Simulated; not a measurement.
Ni(OH)2 (P-3m1, No. 164; cell taken from a computed entry) was calculated with PBE+U (plane waves, PAW).

Numerical settings: plane-wave cutoff 500 eV, U_eff Ni 6.2 eV, spin-polarised start, scalar-relativistic PAW data made under PBE.

Computed at the level's own relaxed cell.

What does this level give for the equilibrium volume per atom, equilibrium lattice constant a and c axis length?


- equilibrium volume per atom: 8.38 Å³/atom
- equilibrium lattice constant a: 3.198 Å
- c axis length: 4.731 Å

Note: the magnetic order was assumed, not searched for or taken from measurement; results with U depend on the projectors and the PAW data; the relaxation could not lower the start's symmetry, so the cell can be a saddle point above a distorted one.

Static lattice: no zero-point or thermal effects.

The result took about 11 core-minutes (a rough figure).

The program is a code for electronic structure.
